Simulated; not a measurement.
Data:

```
ZnO
1.0
    0.00000     2.23235     2.23235
    2.23235     0.00000     2.23235
    2.23235     2.23235     0.00000
Zn O
1 1
Cartesian
  0.00000   0.00000   0.00000
  3.34852   3.34852   3.34852
```

All values below come from r2SCAN with spin-orbit coupling, rigid bands (plane waves, PAW). Condition of this run: hydrostatic pressure 10 GPa (the target of the relaxation). Cell: cell and atoms relaxed with r2SCAN, then loaded as said.

**Question.** What conductivity effective mass do dilute holes have at 300 K?

**Answer.** 1.73 mₑ.

**Question.** Predict the electron conductivity mass (n e² τ/σ) at 300 K, by direction if it differs.

**Answer.** 0.21 mₑ.

**Question.** And the band gap?

**Answer.** 1.18 eV at this level; semilocal functionals usually fall short of the measured gap.

Rigid bands, one relaxation time for all states, no polarons.

ZnO under load (space group F-43m) is not the form stable at room temperature and pressure; it is a metastable, high-pressure, high- or low-temperature or hypothetical form.
